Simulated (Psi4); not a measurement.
Psi4 1.11, TPSS/def2-svp: Si(H)(Br)(Et)2 (CC[SiH](Br)CC), 17 atoms. The geometry is a generated start, not checked to be a minimum at this level.

```
Item                                  Value
--------------------------  ---------------
task                                 energy
method                                 tpss
basis                              def2-svp
memory                                 3 GB
maxiter                                 100
keys of the molecule block      symmetry c1
scf_type                       df (default)
e_convergence               1e-06 (default)
d_convergence               1e-06 (default)
dft_radial_points              75 (default)
dft_spherical_points          302 (default)
basis functions                         161
grid points                          360111
```

```xyz
17

Si    -0.0489    -0.1947     0.3842
Br    -0.1164    -2.4256     0.4827
C     -1.4914     0.3723    -0.7093
C     -2.8528     0.0358    -0.1097
C      1.6298     0.2947    -0.3500
C      2.8047    -0.1043     0.5351
H     -0.1977     0.2263     1.7767
H     -1.4271     1.4498    -0.8700
H     -1.4174    -0.0931    -1.6936
H     -2.9787     0.5117     0.8608
H     -2.9615    -1.0393     0.0229
H     -3.6550     0.3786    -0.7614
H      1.6537     1.3734    -0.5127
H      1.7505    -0.1698    -1.3308
H      2.8268    -1.1818     0.6853
H      2.7336     0.3732     1.5101
H      3.7478     0.1928     0.0800
```

With the defaults (diis = true, scf_initial_accelerator = adiis, damping_percentage = 0, guess = auto, which took SAD, diis_start = 1, diis_max_vecs = 10) it converges in 9 SCF iterations. One run each on 2 threads, with these changes:
- damping_percentage = 20
- diis = false, scf_initial_accelerator = none, damping_percentage = 60
- guess = sap
- guess = sadno
- scf_initial_accelerator = ediis
- damping_percentage = 60
- diis_start = 4
- guess = core
- diis_max_vecs = 3

**Question.** Which runs fail or end elsewhere than the default run?

**Answer.** No convergence: diis = false, scf_initial_accelerator = none, damping_percentage = 60 (the run ends without SCF convergence in 100 iterations). The rest reach the solution of the defaults.

```
setting                                                                SCF iterations             end
---------------------------------------------------------------------  --------------  --------------
the defaults                                                                        9   same solution
scf_initial_accelerator = ediis                                                     9   same solution
guess = sadno                                                                      10   same solution
diis_max_vecs = 3                                                                  11   same solution
guess = sap                                                                        12   same solution
diis_start = 4                                                                     15   same solution
guess = core                                                                       17   same solution
damping_percentage = 20                                                            24   same solution
damping_percentage = 60                                                            66   same solution
diis = false, scf_initial_accelerator = none, damping_percentage = 60             100  no convergence
```
